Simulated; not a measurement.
Results of PBEsol (PAW) for fluorite AuAl2.

Settings: plane-wave cutoff 520 eV, 18×18×18 k mesh, Fermi–Dirac smearing of the program's default width, scalar-relativistic PAW data made under PBE.

Computed at the level's own relaxed cell.

```
Al2Au
1.0
    0.00000     3.00151     3.00151
    3.00151     0.00000     3.00151
    3.00151     3.00151     0.00000
Al Au
2 1
Direct
  0.25000   0.25000   0.25000
  0.75000   0.75000   0.75000
  0.00000   0.00000   0.00000
```

**Question.** Give the elastic tensor (Voigt notation, GPa, ions relaxed, in the Cartesian axes of the cell as printed).

**Answer.** 
```
  153.5    95.9    95.9     0.0     0.0     0.0
   95.9   153.5    95.9     0.0     0.0     0.0
   95.9    95.9   153.5     0.0     0.0     0.0
    0.0     0.0     0.0    52.1     0.0     0.0
    0.0     0.0     0.0     0.0    52.1     0.0
    0.0     0.0     0.0     0.0     0.0    52.1
```

Spin–orbit coupling is not included; it can shift volumes and moduli of such heavy elements.
